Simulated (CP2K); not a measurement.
Predicting one run from its neighbours: the energy of slabs against their depth, the (110) slab of BP (cut from a parent of space group no. 216; 12 atoms in the cell)

```yaml
crystal:
  lattice:
    - [4.56270, 0.00000, 0.00000]
    - [0.00000, 3.22632, 0.00000]
    - [0.00000, 0.00000, 22.06580]
  atoms:
    - { symbol: B, position: [0.00000, 0.75000, 0.39034] }
    - { symbol: B, position: [0.50000, 0.25000, 0.31723] }
    - { symbol: B, position: [0.00000, 0.75000, 0.53655] }
    - { symbol: B, position: [0.50000, 0.25000, 0.46345] }
    - { symbol: B, position: [0.00000, 0.75000, 0.68277] }
    - { symbol: B, position: [0.50000, 0.25000, 0.60966] }
    - { symbol: P, position: [0.25000, 0.75000, 0.31723] }
    - { symbol: P, position: [0.75000, 0.25000, 0.39034] }
    - { symbol: P, position: [0.25000, 0.75000, 0.46345] }
    - { symbol: P, position: [0.75000, 0.25000, 0.53655] }
    - { symbol: P, position: [0.25000, 0.75000, 0.60966] }
    - { symbol: P, position: [0.75000, 0.25000, 0.68277] }
```
(The smallest cell of the table.)

Method: CP2K 2026.2 with PBE, GPW, DZVP-MOLOPT-PBE-GTH basis, GTH-PBE potentials (POTENTIAL_UZH).

Base settings: CUTOFF = 400 Ry; REL_CUTOFF = 60 Ry; SMEAR/METHOD = FERMI_DIRAC; ELECTRONIC_TEMPERATURE = 580.23 K; KPOINTS/SCHEME = MONKHORST-PACK 3 3 1; XC_FUNCTIONAL = PBE; B/BASIS_SET = DZVP-MOLOPT-PBE-GTH-q3; B/POTENTIAL = GTH-PBE-q3; P/BASIS_SET = DZVP-MOLOPT-PBE-GTH-q5; P/POTENTIAL = GTH-PBE-q5.

The starting cell has typed, rounded lattice constants, without a prior relaxation at this level. The slab is cut from that crystal, and its faces are unrelaxed. Its lattice was rescaled by up to half a per cent. Spin polarisation is off, though cut faces can carry moments; the slab shows no gap. Values carry the incompleteness of an atom-centred basis. Forces in the cell shown exceed 1 eV/Å. Without a gap this mesh is coarse (it stands for a supercell whose shortest in-plane vector is 10 Å).

Deep slabs follow E = 2Aγ + N·e, so a straight line through E against N gives the surface energy without a separate bulk run; a round N·e is taken off to keep the numbers short. The area A is 14.721 Å².

| atoms N | E − N·(-128.390 eV) (eV) |
|---|---|
| 12 | 2.9700 |
| 16 | 2.2284 |
| 20 | 1.4859 |
| 24 | ? |
| 28 | 0.0078 |

Q: Fit the line to the 4 rows given and predict the withheld one.

A: Means: x̄ = 19.000, ȳ = 1.6730. Σ(x − x̄)(y − ȳ) = -25.92 and Σ(x − x̄)² = 140.0, so b = -0.1851 and a = ȳ − b·x̄ = 5.1899; γ = a/2A = 2.824 J/m² (unrelaxed) and e = -128.5751 eV per atom. The largest residual of the fitted rows is 0.0020. At x = 24 the line gives 0.7475 eV. The run gave 0.7463 eV, a miss of 0.0012 eV. The table is a window of a longer ladder. The rows were chosen because the form fits them, the withheld one included, so this shows the method and is no test of the form.

Left out of this page: 1 run of the series outside the window shown, repeating another row's setting, or not comparable.
